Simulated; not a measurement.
Wurtzite ZnTe (metastable phase) was calculated with PBEsol+SOC (PAW).

Numerical settings: plane-wave cutoff 520 eV, 12×12×6 k mesh (along the axes of the cell as run), Fermi–Dirac smearing 0.01 eV, PAW data made under PBE.

Shape and atoms are relaxed at each volume.

The direct gap at Γ against volume; x = 100 ln(V/27.934 Å³). One gap is withheld.

| V (Å³/atom) | x | gap (eV) |
|---|---|---|
| 26.816 | -4.08 | ? |
| 27.375 | -2.02 | 1.075 |
| 27.934 | 0.00 | 0.982 |
| 28.492 | 1.98 | 0.888 |
| 29.051 | 3.92 | 0.804 |

Task: Fit a straight line to the rows shown, give the volume deformation potential and predict the withheld gap.

Result: Means of the 4 rows: x̄ = 0.970, ȳ = 0.9372 eV. Σ(x − x̄)(y − ȳ) = -0.8981 and Σ(x − x̄)² = 19.604, so the slope is -0.0458 eV per unit of x, and dE_g/d ln V = -4.6 eV. At x = -4.08: 0.9372 + (-0.0458) × (-4.08 − (0.970)) = 1.168 eV. The run gives 1.173 eV, 0.005 eV above the line.

Note: the bulk modulus comes from volumes at which shape and atoms were relaxed.

The program is a quantum-chemistry and plane-wave code.
